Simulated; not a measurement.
**How far PBE and r2SCAN part for BaTiO3, pressure 45 GPa**

Consider BaTiO₃ (space group P4mm, No. 99; a = 3.985 Å, c = 4.204 Å).

(Cell as relaxed with PBE.)

Levels (PAW, earlier PAW set): PBE (420 eV, without spin-orbit coupling); r2SCAN (500 eV, spin-orbit coupling left out).

Each level relaxes its own structure.

```tsv
base	PBE	r2SCAN
volume per atom	13.35 Å³	12.98 Å³
lattice parameter a	398.5 pm	397.3 pm
band gap	1.85 eV	2.23 eV
```

One thing is altered: cell and atoms relaxed at a pressure of 45 GPa. At both levels the crystal then becomes the cubic perovskite (Pm-3m).

```json
[
 {"quantity": "shift of the gap caused by the change", "PBE": "+0.17 eV", "r2SCAN": "…"},
 {"quantity": "band gap", "PBE": "2.02 eV", "r2SCAN": "…"},
 {"quantity": "gap character", "PBE": "direct at Γ", "r2SCAN": "…"}
]
```

Problem. What does r2SCAN give?

Solution. 
- shift of the gap caused by the change, r2SCAN: +0.20 eV
- band gap, r2SCAN: 2.43 eV
- gap character, r2SCAN: direct at Γ

PBE's shift of the gap caused by the change lies 0.03 eV below r2SCAN's; PBE's band gap lies 0.41 eV below r2SCAN's; the two agree on the gap character. Neither level is exact; r2SCAN is the comparison here, not a measurement.

The shift of the gap holds both the compression and the loss of the tetragonal cell's polar distortion. Whether these cells are dynamically stable was not tested. No other phases were tried under pressure. The final runs are not spin-polarised. Along this pressure series the structure jumps between pressure 9 GPa and pressure 18 GPa; cells beyond that are another form of it. Labels are those of the standard path for the cell's own space group.
